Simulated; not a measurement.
We consider CsCl-type NiTi (cubic form, which distorts at low temperature), described by PBEsol (plane waves, PAW).

Settings: plane-wave cutoff 500 eV, 18×18×18 k mesh, Fermi–Dirac smearing 0.1 eV, spin-polarised start, scalar-relativistic PAW data made under PBE.

Computed at the level's own relaxed cell.

Predict the volume per atom and lattice parameter a.


- volume per atom: 13.12 Å³/atom
- lattice parameter a: 2.972 Å

The run finds no gap.

Note: the starting moments vanished in the run, and other orders were not tried; symmetry holds this phase in the static calculation, where it need not be a minimum; the relaxation could not lower the start's symmetry, so the cell can be a saddle point above a distorted one.

Computed values are for the static lattice.
